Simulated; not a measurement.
Terminations of the (0001) surface of hcp Zr, measured from the surface 'a layer of Cu in place of the second plane'. Atoms come from or go to: Cu: fcc Cu, Ge: germanium, In: tetragonal indium, Ir: fcc Ir, Mn: fcc-type Mn, layered antiferromagnet, Mo: bcc Mo, Os: hcp Os, Zr: hcp Zr. ΔE is the energy of forming the row's surface from that one (negative: more stable at these reservoirs); the vacuum level's shift is aligned on the shared bottom. No zero-point or thermal terms. These are constructed structures in small cells; real faces may alloy, dewet or reconstruct in larger ones, and not all known structures of the face are among them. Slabs of six planes, or seven where a pseudomorphic layer is added, Fermi-Dirac smearing of 0.1 eV. Bottom of the slabs: a bare face, its two planes held. Relaxed from the named starts with such symmetry as they have, on meshes of like density; energies extrapolated to zero smearing; no spin-orbit coupling, no U. Spin-polarised runs, if any, are marked in brackets, and their order is one that fits the cell; the others ran without spin. A dash marks a value that is undefined for that row (no clear gap, or no work function of a gapped slab) or was not read reliably on its mesh.

These are PBE (plane waves to 420 eV, PAW) values and carry that method's errors.

```csv
surface,atoms added per 1x1,ΔE per 1x1 (eV),shift of the vacuum level (eV),work function (eV)
a pseudomorphic layer of Os in the host's stacking,"-1 Cu, +1 Os, +1 Zr",0.27,0.17,4.26
one row in 3 of the top plane missing,"-1 Cu, +0.667 Zr",-0.37,-0.61,3.48
a layer of Mo in place of the second plane,"-1 Cu, +1 Mo",0.07,-0.27,3.83
a layer of In in place of the second plane,"-1 Cu, +1 In",-0.74,0.06,4.14
a layer of Ir in place of the second plane,"-1 Cu, +1 Ir",-1.30,-0.27,3.82
a layer of Ge in place of the second plane,"-1 Cu, +1 Ge",-1.30,0.15,4.24
a pseudomorphic layer of In in the host's stacking,"-1 Cu, +1 In, +1 Zr",-1.31,0.27,4.36
one row in 4 of the top plane missing (like top atoms buckled by 0.4 Å),"-1 Cu, +0.75 Zr",-0.39,-0.38,3.71
a pseudomorphic layer of Cu in the host's stacking,+1 Zr,[?],-0.40,3.70
a pseudomorphic layer of Ge in the host's stacking,"-1 Cu, +1 Ge, +1 Zr",[?],0.92,5.01
"a pseudomorphic layer of Mn in the host's stacking [spin, 3.8 μB a cell]","-1 Cu, +1 Mn, +1 Zr",0.00,-0.69,3.40
a layer of Cu in place of the second plane,none,0.00,0.00,4.08
```

Some entries are withheld; supply them.


- a pseudomorphic layer of Cu in the host's stacking, ΔE per 1x1 (eV): -0.58
- a pseudomorphic layer of Ge in the host's stacking, ΔE per 1x1 (eV): -1.05
